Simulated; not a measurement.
Structure of liquid or glassy (it is in mid-quench) Sb$_{22}$Se$_{33}$ (periodic cell): The frame is taken from the quench, at a set temperature of 540 K (mean kinetic temperature of the ramp that ends there 558 K), run with the CHGNet potential and a short-range wall. The volume is set by the preparation, not predicted. It is a model cell: composition and starting density were chosen by hand, and all elements were melted together. Levels lie close to the Fermi energy in this frame, and no moments were tried. The stretch lasted under a few ps.

```yaml
crystal:
  lattice:
    - [11.93876, 0.00000, 0.00000]
    - [0.00000, 11.93876, 0.00000]
    - [0.00000, 0.00000, 11.93876]
  atoms:
    - { symbol: Sb, position: [0.82708, 0.28514, 0.69299] }
    - { symbol: Sb, position: [0.96513, 0.71874, 0.28487] }
    - { symbol: Sb, position: [0.08383, 0.18815, 0.15060] }
    - { symbol: Sb, position: [0.26193, 0.34287, 0.85964] }
    - { symbol: Sb, position: [0.97298, 0.62511, 0.99702] }
    - { symbol: Sb, position: [0.64309, 0.69567, 0.47011] }
    - { symbol: Sb, position: [0.36602, 0.63807, 0.51703] }
    - { symbol: Sb, position: [0.86280, 0.20465, 0.92616] }
    - { symbol: Sb, position: [0.44639, 0.24955, 0.61575] }
    - { symbol: Sb, position: [0.74560, 0.06611, 0.44856] }
    - { symbol: Sb, position: [0.47628, 0.77727, 0.14266] }
    - { symbol: Sb, position: [0.25487, 0.60241, 0.95714] }
    - { symbol: Sb, position: [0.37342, 0.99507, 0.48165] }
    - { symbol: Sb, position: [0.59679, 0.24039, 0.91054] }
    - { symbol: Sb, position: [0.65921, 0.56415, 0.03515] }
    - { symbol: Sb, position: [0.38415, 0.11248, 0.13735] }
    - { symbol: Sb, position: [0.05345, 0.05533, 0.50394] }
    - { symbol: Sb, position: [0.50972, 0.86544, 0.73974] }
    - { symbol: Sb, position: [0.95509, 0.74976, 0.65165] }
    - { symbol: Sb, position: [0.71766, 0.00737, 0.10951] }
    - { symbol: Sb, position: [0.51591, 0.31667, 0.36449] }
    - { symbol: Sb, position: [0.06083, 0.41103, 0.35184] }
    - { symbol: Se, position: [0.90579, 0.24369, 0.38620] }
    - { symbol: Se, position: [0.02984, 0.29432, 0.82065] }
    - { symbol: Se, position: [0.90501, 0.08196, 0.68261] }
    - { symbol: Se, position: [0.45954, 0.00276, 0.95070] }
    - { symbol: Se, position: [0.96293, 0.57232, 0.53812] }
    - { symbol: Se, position: [0.63773, 0.35100, 0.53133] }
    - { symbol: Se, position: [0.81007, 0.70041, 0.86996] }
    - { symbol: Se, position: [0.68098, 0.27513, 0.11848] }
    - { symbol: Se, position: [0.40085, 0.81174, 0.36464] }
    - { symbol: Se, position: [0.79092, 0.47941, 0.84507] }
    - { symbol: Se, position: [0.57006, 0.06274, 0.61340] }
    - { symbol: Se, position: [0.67088, 0.79448, 0.21466] }
    - { symbol: Se, position: [0.29088, 0.49543, 0.70017] }
    - { symbol: Se, position: [0.27922, 0.11323, 0.65393] }
    - { symbol: Se, position: [0.33122, 0.38854, 0.46666] }
    - { symbol: Se, position: [0.08149, 0.39606, 0.10733] }
    - { symbol: Se, position: [0.94579, 0.82970, 0.11877] }
    - { symbol: Se, position: [0.08317, 0.83303, 0.47962] }
    - { symbol: Se, position: [0.70317, 0.03431, 0.87617] }
    - { symbol: Se, position: [0.85853, 0.55314, 0.23689] }
    - { symbol: Se, position: [0.75596, 0.87042, 0.54558] }
    - { symbol: Se, position: [0.12240, 0.28455, 0.52500] }
    - { symbol: Se, position: [0.31923, 0.81402, 0.69155] }
    - { symbol: Se, position: [0.53155, 0.54993, 0.29653] }
    - { symbol: Se, position: [0.20881, 0.65050, 0.15264] }
    - { symbol: Se, position: [0.57933, 0.60890, 0.64362] }
    - { symbol: Se, position: [0.90762, 0.05732, 0.23385] }
    - { symbol: Se, position: [0.57666, 0.07716, 0.28691] }
    - { symbol: Se, position: [0.49570, 0.67633, 0.93166] }
    - { symbol: Se, position: [0.21704, 0.04050, 0.00580] }
    - { symbol: Se, position: [0.10912, 0.77628, 0.88538] }
    - { symbol: Se, position: [0.43811, 0.34768, 0.00202] }
    - { symbol: Se, position: [0.21786, 0.07065, 0.33607] }
```

These are PBE, scalar-relativistic without spin-orbit coupling, PAW (unnamed code default set, large-core Se) (plane waves to 420 eV) values and carry that method's errors. Sampling: one k-point at (1/4, 1/4, 1/4); Fermi-Dirac width 0.05 eV; no spin polarisation. One k-point is coarse where levels lie close to the Fermi energy, as here: forces can move by some tenths of an eV/Å on a denser mesh.

What static pressure (without the ions' kinetic part) does the frame have on this sampling and cutoff?

12.2 kbar

Give the forces on the atoms.


```json
[
 {"atom": "Sb1", "Fx": "0.87", "Fy": "0.47", "Fz": "-0.16"},
 {"atom": "Sb2", "Fx": "1.13", "Fy": "-0.34", "Fz": "1.83"},
 {"atom": "Sb3", "Fx": "0.22", "Fy": "-0.96", "Fz": "-0.38"},
 {"atom": "Sb4", "Fx": "-0.01", "Fy": "0.23", "Fz": "-0.67"},
 {"atom": "Sb5", "Fx": "0.36", "Fy": "0.99", "Fz": "0.33"},
 {"atom": "Sb6", "Fx": "0.54", "Fy": "0.21", "Fz": "-1.96"},
 {"atom": "Sb7", "Fx": "0.36", "Fy": "-0.25", "Fz": "0.47"},
 {"atom": "Sb8", "Fx": "0.34", "Fy": "-0.04", "Fz": "0.52"},
 {"atom": "Sb9", "Fx": "-0.22", "Fy": "0.56", "Fz": "0.95"},
 {"atom": "Sb10", "Fx": "-0.40", "Fy": "0.35", "Fz": "-0.17"},
 {"atom": "Sb11", "Fx": "-1.05", "Fy": "-0.12", "Fz": "0.00"},
 {"atom": "Sb12", "Fx": "0.07", "Fy": "0.31", "Fz": "-0.72"},
 {"atom": "Sb13", "Fx": "-0.07", "Fy": "0.73", "Fz": "0.04"},
 {"atom": "Sb14", "Fx": "0.60", "Fy": "-0.28", "Fz": "-0.19"},
 {"atom": "Sb15", "Fx": "0.57", "Fy": "-0.21", "Fz": "0.03"},
 {"atom": "Sb16", "Fx": "-0.94", "Fy": "-0.03", "Fz": "-0.42"},
 {"atom": "Sb17", "Fx": "0.12", "Fy": "0.51", "Fz": "-0.10"},
 {"atom": "Sb18", "Fx": "1.18", "Fy": "-0.18", "Fz": "0.64"},
 {"atom": "Sb19", "Fx": "0.53", "Fy": "0.24", "Fz": "-0.65"},
 {"atom": "Sb20", "Fx": "-0.04", "Fy": "-0.02", "Fz": "0.75"},
 {"atom": "Sb21", "Fx": "-0.20", "Fy": "0.78", "Fz": "-1.55"},
 {"atom": "Sb22", "Fx": "-0.54", "Fy": "-0.10", "Fz": "0.31"},
 {"atom": "Se23", "Fx": "0.44", "Fy": "0.66", "Fz": "-0.05"},
 {"atom": "Se24", "Fx": "0.05", "Fy": "0.39", "Fz": "-0.54"},
 {"atom": "Se25", "Fx": "-0.24", "Fy": "-0.76", "Fz": "-0.16"},
 {"atom": "Se26", "Fx": "0.22", "Fy": "-0.11", "Fz": "0.37"},
 {"atom": "Se27", "Fx": "-0.35", "Fy": "-0.30", "Fz": "0.40"},
 {"atom": "Se28", "Fx": "0.86", "Fy": "0.14", "Fz": "0.26"},
 {"atom": "Se29", "Fx": "-0.69", "Fy": "-0.77", "Fz": "0.07"},
 {"atom": "Se30", "Fx": "0.09", "Fy": "-0.26", "Fz": "-1.19"},
 {"atom": "Se31", "Fx": "0.16", "Fy": "-0.90", "Fz": "0.63"},
 {"atom": "Se32", "Fx": "-0.66", "Fy": "0.74", "Fz": "0.75"},
 {"atom": "Se33", "Fx": "0.17", "Fy": "-0.15", "Fz": "0.14"},
 {"atom": "Se34", "Fx": "0.78", "Fy": "0.16", "Fz": "-0.71"},
 {"atom": "Se35", "Fx": "-0.35", "Fy": "-0.32", "Fz": "0.86"},
 {"atom": "Se36", "Fx": "-0.92", "Fy": "-0.43", "Fz": "0.30"},
 {"atom": "Se37", "Fx": "-0.20", "Fy": "0.23", "Fz": "-0.03"},
 {"atom": "Se38", "Fx": "0.30", "Fy": "-0.27", "Fz": "-0.12"},
 {"atom": "Se39", "Fx": "-0.09", "Fy": "1.12", "Fz": "-2.03"},
 {"atom": "Se40", "Fx": "0.27", "Fy": "0.34", "Fz": "0.90"},
 {"atom": "Se41", "Fx": "0.36", "Fy": "-0.19", "Fz": "-0.16"},
 {"atom": "Se42", "Fx": "-0.88", "Fy": "-1.32", "Fz": "-0.56"},
 {"atom": "Se43", "Fx": "0.30", "Fy": "-0.49", "Fz": "0.54"},
 {"atom": "Se44", "Fx": "0.22", "Fy": "0.24", "Fz": "-0.04"},
 {"atom": "Se45", "Fx": "-0.72", "Fy": "-0.24", "Fz": "-0.90"},
 {"atom": "Se46", "Fx": "-0.39", "Fy": "-0.33", "Fz": "-0.51"},
 {"atom": "Se47", "Fx": "-0.15", "Fy": "0.11", "Fz": "0.91"},
 {"atom": "Se48", "Fx": "-1.05", "Fy": "0.03", "Fz": "0.90"},
 {"atom": "Se49", "Fx": "-0.50", "Fy": "-0.20", "Fz": "0.21"},
 {"atom": "Se50", "Fx": "0.05", "Fy": "-0.54", "Fz": "0.68"},
 {"atom": "Se51", "Fx": "-0.05", "Fy": "-0.17", "Fz": "-0.03"},
 {"atom": "Se52", "Fx": "0.12", "Fy": "0.96", "Fz": "0.56"},
 {"atom": "Se53", "Fx": "0.12", "Fy": "-1.02", "Fz": "-0.36"},
 {"atom": "Se54", "Fx": "-1.27", "Fy": "0.71", "Fz": "0.71"},
 {"atom": "Se55", "Fx": "0.60", "Fy": "0.09", "Fz": "-0.69"}
]
```
(forces in eV/Å)
